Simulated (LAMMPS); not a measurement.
Molecular dynamics of Al (fcc) with 90 % of Al sites Co, 4000 atoms, at 300 K and 0 GPa, heated as the crystal.

Computed with classical MD, pair style eam/alloy, file CoAl.eam.alloy (LAMMPS).

```csv
frequency (THz),"spectral density (1/THz), total","spectral density (1/THz), Al","spectral density (1/THz), Co"
0.2065,0.0001,0.0000,0.0001
0.4815,0.0006,0.0000,0.0006
0.7565,0.0015,0.0001,0.0014
1.032,0.0031,0.0002,0.0029
1.306,0.0089,0.0005,0.0084
1.581,0.0153,0.0009,0.0144
1.857,0.0128,0.0007,0.0121
2.131,0.0175,0.0010,0.0166
2.407,0.0313,0.0017,0.0296
2.681,0.0318,0.0017,0.0301
2.957,0.0330,0.0016,0.0313
3.231,0.0493,0.0025,0.0468
3.506,0.0585,0.0030,0.0555
3.782,0.0699,0.0032,0.0667
4.056,0.1050,0.0045,0.1005
4.331,0.1261,0.0053,0.1208
4.607,0.1436,0.0060,0.1376
4.881,0.1605,0.0071,0.1535
5.156,0.1614,0.0071,0.1543
5.431,0.1701,0.0073,0.1628
5.707,0.1771,0.0079,0.1692
5.982,0.1823,0.0086,0.1737
6.256,0.1851,0.0098,0.1752
6.531,0.1731,0.0103,0.1628
6.806,0.1517,0.0097,0.1420
7.081,0.1374,0.0095,0.1280
7.357,0.1332,0.0100,0.1231
7.631,0.1322,0.0106,0.1216
7.906,0.1325,0.0109,0.1217
8.181,0.1450,0.0103,0.1347
8.457,0.1750,0.0097,0.1653
8.732,0.1680,0.0105,0.1576
9.006,0.1064,0.0150,0.0914
9.281,0.0726,0.0298,0.0428
9.556,0.0885,0.0541,0.0343
9.832,0.0914,0.0597,0.0317
10.11,0.0553,0.0357,0.0195
10.38,0.0238,0.0157,0.0081
10.66,0.0183,0.0136,0.0047
10.93,0.0212,0.0168,0.0044
11.21,0.0181,0.0145,0.0036
11.48,0.0123,0.0099,0.0024
11.76,0.0077,0.0059,0.0018
12.03,0.0055,0.0041,0.0015
12.31,0.0054,0.0042,0.0012
12.58,0.0040,0.0029,0.0011
12.86,0.0023,0.0014,0.0009
13.13,0.0015,0.0007,0.0008
13.41,0.0013,0.0006,0.0007
```

Main features:
- state found: crystal; no diffusion seen in 30 ps
- mean frequency of the velocity spectrum: 6.6 THz

Caution: the random arrangement on this lattice is imposed, and need not be a phase that exists in equilibrium.
